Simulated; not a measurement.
# Run on a (110) slab of GaCo (cut from a parent of space group no. 221; 10 atoms in the cell): self-consistent single point

Method of the run: PBE, PAW files (plane waves).

This input was run:

Input:
```yaml
# CoGa
crystal:
  lattice:
    - [2.879688, 0.000000, 0.000000]
    - [0.000000, 4.072494, 0.000000]
    - [0.000000, 0.000000, 24.053200]
  atoms:
    - { symbol: Ga, position: [0.500000, 0.096154, 0.332596] }
    - { symbol: Ga, position: [0.500000, 0.596154, 0.416298] }
    - { symbol: Ga, position: [0.500000, 0.096154, 0.500000] }
    - { symbol: Ga, position: [0.500000, 0.596154, 0.583702] }
    - { symbol: Ga, position: [0.500000, 0.096154, 0.667404] }
    - { symbol: Co, position: [0.000000, 0.596154, 0.332596], spin: 3.0 }
    - { symbol: Co, position: [0.000000, 0.096154, 0.416298], spin: 3.0 }
    - { symbol: Co, position: [0.000000, 0.596154, 0.500000], spin: 3.0 }
    - { symbol: Co, position: [0.000000, 0.096154, 0.583702], spin: 3.0 }
    - { symbol: Co, position: [0.000000, 0.596154, 0.667404], spin: 3.0 }
kpoints:
  mp_grid:
    grid: [10, 7, 1]
hamiltonian:
  xc: pbe
  pseudopotentials:
    paw: { folder: ./paw }
    kind: paw
magnetization:
  spin_polarized: true
efield:
  axis: 3
  dipole_correction: true
scf:
  occupations:
    method: fermi_dirac
    width: 0.1 eV
output:
  forces: true
  eigenvalues: true
```

Output, abridged:

```
WARN basis.ecutwfc = 420 eV, the default
WARN dft: RAYON_NUM_THREADS=1 ignored (pool sized by the plan → 1); use --threads N
Pseudopotentials: kind: paw
Pseudopotential: Ga, paw, valence charge 13
Pseudopotential: Co, paw, valence charge 17
Crystal: 10 atoms, lattice volume = 282.084 Å³
Basis set: ecut = 420 eV, 5501 PW (Γ), exchange–correlation on 40×60×324 points (8 copies of the dense FFT grid, shifted against one another)
Bands: 99, of which v1, the nominal top of the filled ones, is band 75 counted from 1 (74 counted from 0)
Symmetry: 4 space group operations
k-points: 24 of 70
Initial density: superposition of atomic densities (neutral atoms: chi_scale 0, normalization atom)
Starting moments: Σ|m| = 15 μB on 5 of 10 sites
Initial wavefunctions: pseudopotential atomic-orbital guess
Eigensolver: davidson
Functional: x = pbe(κ = 0.804, μ = 0.2195149727645171), c = pbe(β = 0.06672455060314922)
SCF iter   1: F=—  HF=-44541.259212 eV  |F-HF|=—  |Δ(HF+E_count)|=         —  Δρ=9.88e-2 (↑9.54e-2 ↓9.88e-2)  dr2=8.66e0  dr2_m=2.39e1  M=5.892 μB ∫|m|=6.990 μB  β_m=0.49  ethr=3.10e-3  p=0.000 e·Å  D=4.31e-13 V/Å  ΔV_dip=-0.00 eV  [...]
Mixer restart at iter 1: flushing history
all-band conjugate gradients solve this SCF's bands
efield: sawtooth ramp at fractional position 0.9500 (placed from the atoms, in the widest stretch of the axis that holds none …
preconditioner: auto → LDOS
spin=Collinear: LDOS preconditioning applied to the charge; magnetization (m = ρ↑ − ρ↓) channel mixes plain (no charge-response kernel on spin).
   [... lines left out ...]
SCF iter  17: F=—  HF=-44546.266896 eV  |F-HF|=—  |Δ(HF+E_count)|=   1.29e-7  Δρ=1.27e-5 (↑1.27e-5 ↓7.54e-6)  dr2=9.48e-7  dr2_m=6.65e-8  M=1.304 μB ∫|m|=1.764 μB  β_m=0.80  ethr=1.99e-10  p=0.000 e·Å  D=5.30e-8 V/Å  ΔV_dip=-0.00 eV  [...]
SCF iter  18: F=—  HF=-44546.266896 eV  |F-HF|=—  |Δ(HF+E_count)|=   1.43e-7  Δρ=6.45e-6 (↑6.45e-6 ↓4.90e-6)  dr2=1.60e-7  dr2_m=3.29e-8  M=1.303 μB ∫|m|=1.764 μB  β_m=0.88  ethr=1.99e-10  p=-0.000 e·Å  D=-1.82e-8 V/Å  ΔV_dip=0.00 eV  [...]
SCF iter  19: F=—  HF=-44546.266896 eV  |F-HF|=—  |Δ(HF+E_count)|=   1.02e-8  Δρ=2.26e-6 (↑2.26e-6 ↓2.06e-6)  dr2=2.54e-8  dr2_m=9.53e-9  M=1.303 μB ∫|m|=1.764 μB  β_m=0.85  ethr=1.07e-10  p=0.000 e·Å  D=4.36e-8 V/Å  ΔV_dip=-0.00 eV  [...]
SCF iter  20: F=-44546.266896 eV  HF=-44546.266896 eV  |F-HF|=5.81e-8  |Δ(HF+E_count)|=   2.54e-9  Δρ=2.43e-6 (↑2.09e-6 ↓2.43e-6)  dr2=6.58e-8  dr2_m=8.86e-10  M=1.304 μB ∫|m|=1.764 μB  ethr=1.69e-11  p=-0.000 e·Å  D=-6.26e-8 V/Å  ΔV_dip=0.00 eV  [...]
SCF 1 converged in 20 iterations: F = -44546.266896 eV  dr2 = 6.58e-8
Crystal: 10 atoms, lattice volume = 282.084 Å³
SCF iter   1: F=—  HF=-44541.210998 eV  |F-HF|=—  |Δ(HF+E_count)|=         —  Δρ=9.92e-2 (↑9.65e-2 ↓9.92e-2)  dr2=8.57e0  dr2_m=2.42e1  M=2.928 μB ∫|m|=6.902 μB  β_m=0.44  ethr=3.10e-3  p=0.000 e·Å  D=4.60e-13 V/Å  ΔV_dip=-0.00 eV  [...]
Mixer restart at iter 1: flushing history
efield: sawtooth ramp at fractional position 0.9500 (kept from the solve that this one continues, or follows in the run), width 0.1000 …
preconditioner: auto → LDOS
spin=Collinear: LDOS preconditioning applied to the charge; magnetization (m = ρ↑ − ρ↓) channel mixes plain (no charge-response kernel on spin).
SCF iter   2: F=—  HF=-44542.490635 eV  |F-HF|=—  |Δ(HF+E_count)|=    1.28e0  Δρ=7.32e-2 (↑6.46e-2 ↓7.32e-2)  dr2=2.99e0  dr2_m=1.20e1  M=2.169 μB ∫|m|=5.815 μB  β_m=0.65  ethr=3.10e-3  p=0.009 e·Å  D=5.82e-3 V/Å  ΔV_dip=-0.14 eV  dr2_dipole=1.49e-3 [...]
density mixer auto → msr1: a metal under ldos (density of states about μ 2.01 of a free-electron gas's, 66 screened modes)
SCF iter   3: F=—  HF=-44546.804318 eV  |F-HF|=—  |Δ(HF+E_count)|=    4.31e0  Δρ=1.85e-2 (↑1.85e-2 ↓1.38e-2)  dr2=1.18e0  dr2_m=2.00e-1  M=0.484 μB ∫|m|=2.822 μB  β_m=0.62  ethr=1.99e-3  p=0.014 e·Å  D=9.28e-3 V/Å  ΔV_dip=-0.22 eV  [...]
SCF iter   4: F=—  HF=-44546.216590 eV  |F-HF|=—  |Δ(HF+E_count)|=   5.88e-1  Δρ=9.09e-3 (↑9.09e-3 ↓5.61e-3)  dr2=2.28e-1  dr2_m=6.72e-2  M=0.329 μB ∫|m|=2.362 μB  β_m=0.68  ethr=7.85e-4  p=0.012 e·Å  D=7.56e-3 V/Å  ΔV_dip=-0.18 eV  [...]
SCF iter   5: F=—  HF=-44546.261233 eV  |F-HF|=—  |Δ(HF+E_count)|=   4.46e-2  Δρ=3.19e-3 (↑3.19e-3 ↓2.27e-3)  dr2=3.19e-2  dr2_m=1.11e-2  M=0.249 μB ∫|m|=2.049 μB  β_m=0.71  ethr=1.52e-4  p=0.006 e·Å  D=3.67e-3 V/Å  ΔV_dip=-0.09 eV  [...]
   [... lines left out ...]
WARN: the net moment that the starting moments add up to was not kept …
Absolute magnetization: 1.8203 μB (∫|ρ↑−ρ↓|, with the PAW one-centre terms)
Free energy (F): -44546.266896 eV
Fermi energy:    4.290476 eV
Levels:          The Fermi level and band energies are counted from a zero that moves with the ramp; work functions are not
   [... lines left out ...]
  atom   6  Co     0.00000000     0.00000000     0.61563043
  atom   7  Co     0.00000000     0.00000000     0.55304137
  atom   8  Co     0.00000000     0.00000000    -0.00001280
  atom   9  Co     0.00000000     0.00000000    -0.55304439
  atom  10  Co     0.00000000     0.00000000    -0.61561126
  max |Σ_I F_I| component: 5.84e-6 eV/Å
--- Band table (eV; the first three rows and the last of 48) ---
  k-point 0 ↑: bands = ["-90.3800", "-90.3646", "-90.3646", "-90.2177", "-90.2177", "-53.7644", "-53.7643", "-53.7167", "-53.7046", "-53.6775", "-53.6643", "-53.6643", "-53.5846", "-53.5845", "-53.5622", "-53.5607", "-53.5349", "-53.5340", [...]
  k-point 1 ↑: bands = ["-90.3800", "-90.3646", "-90.3646", "-90.2177", "-90.2177", "-53.7644", "-53.7644", "-53.7170", "-53.7046", "-53.6776", "-53.6643", "-53.6643", "-53.5854", "-53.5853", "-53.5611", "-53.5602", "-53.5349", "-53.5345", [...]
  k-point 2 ↑: bands = ["-90.3800", "-90.3646", "-90.3646", "-90.2177", "-90.2177", "-53.7644", "-53.7644", "-53.7175", "-53.7047", "-53.6776", "-53.6644", "-53.6644", "-53.5869", "-53.5868", "-53.5591", "-53.5588", "-53.5355", "-53.5349", [...]
  k-point 23 ↓: bands = ["-90.2260", "-90.1887", "-90.1887", "-89.6641", "-89.6640", "-53.6184", "-53.6183", "-53.5755", "-53.5657", "-53.5491", "-53.4859", "-53.4833", "-53.4683", "-53.4663", "-53.0626", "-53.0626", "-53.0478", "-53.0478", [...]
```

The first solve converged in 20 iterations, and its energy is the one reported. Together with a second solve from another start, the run took 31 iterations.

The starting cell comes from a database of computed structures (which also holds hypothetical and non-ambient phases and stackings), without a prior relaxation at this level. The slab is cut from that crystal, and its faces are unrelaxed. Its lattice was rescaled in the plane by a random factor within 2.5 % of one. The moments shrank to a small part of their start, a low-spin state that need not be the lowest. The program warned that a starting moment was not kept. Forces in this geometry exceed 1 eV/Å.

These are the values that this program gave, and no reference: magnetic slabs can end in a higher state.

Cost on one core of a shared machine: roughly 6 min.
